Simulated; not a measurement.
Consider Rh vacancy in fcc Rh, neutral cell. The step: one Rh atom jumps into the vacancy from a nearby Rh site; the atom moves 2.67 Å along (0.00, 0.49, -0.49) of the unit cell; the moving atom starts with neighbours 4 Rh at 2.69, 2 Rh at 2.71, 4 Rh at 2.72, Rh at 2.73 Å and ends with 4 Rh at 2.69, 2 Rh at 2.71, 4 Rh at 2.72, Rh at 2.73 Å. A PBE band (plane-wave PAW, a 2×2×2 k-point mesh shifted by half a step, 32 host sites, 17 SCF runs with any check of the saddle's order, static, no finite-size correction) gives a forward barrier of 1.81 eV. The saddle point's order was not checked, and it lies on a symmetry element of the cell, where a band can be held. Forms of the defect that were not tried may lie lower.

Single points at the band's start and saddle point can refine it. The levels tried:

```json
[
 {"Level": "PBE, a 4×4×4 k-point mesh shifted by half a step"},
 {"Level": "r2SCAN at 500 eV, a 2×2×2 k-point mesh shifted by half a step"}
]
```

Question: Which of these move the barrier by more than 0.1 eV, and how far does each move it?

Answer: Not one does. PBE, a 4×4×4 k-point mesh shifted by half a step: +0.03 eV; r2SCAN at 500 eV, a 2×2×2 k-point mesh shifted by half a step: -0.08 eV. Each functional is compared with PBE at the same k-points.

The program is an electronic-structure code.
